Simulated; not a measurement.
# MgSe, alloy series

The parent structure is MgSe in the rock salt structure (space group Fm-3m, No. 225; a = 5.450 Å).

The other end (x = 1) is MgMo in the rock salt structure (space group Fm-3m, No. 225; a hypothetical phase, not in the database extracts checked): 17.95 Å³/atom, gap zero; this end may not be an ambient phase.

Mo replaces a fraction x of Se; each row is one arrangement (x, atoms in the cell, starting space group or random), fully relaxed.

The values are results of an electronic-structure code, PBEsol, PAW, cutoff 420 eV, scalar-relativistic without spin-orbit coupling, not measurements.

Notes on the quantities. mixing energy: to 0.01 eV only: unlike meshes or grids; against an end that may be hypothetical.

```
change                             density  mixing energy  shortest interatomic distance
------------------------------  ----------  -------------  -----------------------------
base                            4.24 g/cm³              –                     5.149 bohr
x(Mo) = 0.5, 8 atoms, Pmmn      4.51 g/cm³  -0.27 eV/atom                     4.850 bohr
x(Mo) = 0.667, 6 atoms, I4/mmm  4.78 g/cm³  -0.60 eV/atom                     4.603 bohr
x(Mo) = 0.75, 8 atoms, I4/mmm   4.83 g/cm³  +0.48 eV/atom                     4.953 bohr
```

The rows are no smooth trend in x: the cells at x = 0.5 and 0.667 relaxed into other structures, with negative mixing energies, while the cell at x = 0.75 stayed close to rock salt, with a positive one.

Other magnetic orders, which the real material may have, were not ruled out. Each cell is one ordered arrangement of few atoms, which overstates ordering effects compared with a random alloy. Stability against distortions was not tested. The cell at x(Mo) = 0.75 ended with opposed moments on its Mo atoms, not with the moments first set. Spin-polarised in the final run: Mg4Mo3Se; the other runs are not. MgMo has a high density of states at the Fermi level and may be magnetic at this level. Under x(Mo) = 0.5, 8 atoms, Pmmn and x(Mo) = 0.667, 6 atoms, I4/mmm the cell changed shape so far that it is another structure.
